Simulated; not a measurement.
zinc blende AlP, (001) cell, on its own PBE lattice.

```yaml
crystal:
  lattice:
    - [3.89517, 0.00000, 0.00000]
    - [0.00000, 3.89517, 0.00000]
    - [0.00000, 0.00000, 5.50745]
  atoms:
    - { symbol: Al, position: [0.00000, 0.00000, 0.00000] }
    - { symbol: P, position: [0.50000, 0.00000, 0.25000] }
    - { symbol: Al, position: [0.50000, 0.50000, 0.50000] }
    - { symbol: P, position: [0.00000, 0.50000, 0.75000] }
```

Methods: PBE (plane waves to 420 eV, PAW); HSE06 (plane waves to 420 eV, PAW). Geometries and values that name no level are of the first. Scalar-relativistic, without spin–orbit coupling; PBE gaps are too small against experiment. Its k-point mesh 8×8×6, Fermi–Dirac width 0.01 eV. HSE06 ran on meshes of its own (5×5×4); its edges and gaps are taken over the mesh and over extra points off it, mostly where PBE has its edges.

All levels ran on one geometry.

```
level   mesh    gap (eV)  valence edge over the mean potential (eV)  conduction edge (eV)
-----  -----  ----------  -----------------------------------------  --------------------
PBE    8×8×6        1.63                                       2.66                  4.30
HSE06  5×5×4  (withheld)                                 (withheld)            (withheld)
```

Task: What belongs in the gaps?

Result: 
- HSE06, gap (eV): 2.32
- HSE06, valence edge over the mean potential (eV): 2.19
- HSE06, conduction edge (eV): 4.50
